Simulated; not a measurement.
Consider Si (space group Ia-3, No. 206; a = 6.659 Å).

(Cell as relaxed with PBE.)

Levels (PAW): PBE (420 eV, scalar-relativistic without spin-orbit coupling); PBEsol (420 eV, no SOC).

Each level relaxes its own structure.

```tsv
base	PBE	PBEsol
volume per atom	18.45 Å³	17.98 Å³
lattice parameter a	12.583 bohr	12.475 bohr
band gap	zero	zero
```

Now apply this change: every lattice vector is stretched by 2.63 %, atoms relaxed at fixed cell.

```csv
quantity,PBE,PBEsol
energy relative to the base (free energy F),+28 meV/atom,…
pressure,-5.5 GPa,…
largest internal atomic displacement,0.023 Å,…
band gap,zero,…
```

Task: What does PBEsol give?

Result: 
- energy relative to the base (free energy F), PBEsol: +29 meV/atom
- pressure, PBEsol: -6.0 GPa
- largest internal atomic displacement, PBEsol: 0.023 Å
- band gap, PBEsol: zero

PBE's energy relative to the base lies 1.4 meV/atom below PBEsol's; PBE's pressure lies 0.43 GPa above PBEsol's; the two agree on the largest internal atomic displacement and band gap. Neither level is exact; PBEsol is the comparison here, not a measurement.

The cells carry an imposed strain or load. Stability against distortions was not tested. This is not the structure that Si has at room temperature and ambient pressure. A zero or small gap of Si can be the functional's error rather than a property of the material.
